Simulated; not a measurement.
Base system: Ti in the hcp (Mg type) structure (space group P6_3/mmc, No. 194; a = 2.939 Å, c = 4.650 Å).

All numbers come from PBE, PAW, 420 eV (no SOC).

One change was made to it. Results:

```
quantity             base     after
---------------  --------  --------
volume per atom  17.39 Å³  15.58 Å³
c/a ratio           1.582     1.587
```

Q: Name the change that was made.
(A) pressure 3 GPa
(B) pressure −2 GPa
(C) pressure 7 GPa
(D) pressure 50 GPa
(E) pressure 15 GPa

A: E, pressure 15 GPa. For comparison, the volume per atom in the other runs: pressure 3 GPa gives 16.95 Å³; pressure −2 GPa gives 17.72 Å³; pressure 7 GPa gives 16.44 Å³; pressure 50 GPa gives 13.16 Å³.

Load acts through the strain it causes; cell and atoms are relaxed under it. No symmetry-breaking start was tried, so stability is untested. Competing phases were not computed, and the real material may leave this structure well within this range. The final runs are not spin-polarised.
